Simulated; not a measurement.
CdTe: element substitutions

Take CdTe in the zinc blende structure (space group F-43m, No. 216; a = 6.490 Å) as the base.

Each row replaces one element on all its sites; cell and atoms are relaxed.

The values are results of PBEsol, without spin-orbit coupling, earlier PAW set, not measurements.

| change | density | band gap |
|---|---|---|
| base | 5.83 g/cm³ | 0.65 eV |
| Cd → Cu | ? | zero |
| Te → C | 6.33 g/cm³ | zero |
| Te → Se | ? | ? |

Problem. Some entries are withheld; estimate them.

Solution. 
- Cd → Cu, density: 6.55 g/cm³
- Te → Se, density: 5.65 g/cm³
- Te → Se, band gap: 0.48 eV

With Te present, leaving out spin-orbit coupling can change the band edges. No phonon test of stability was made. As relaxed here, CuTe and CdC are hypothetical phases, not in the database extracts checked. All final runs are without spin polarisation. An odd electron count without spin: CuTe.
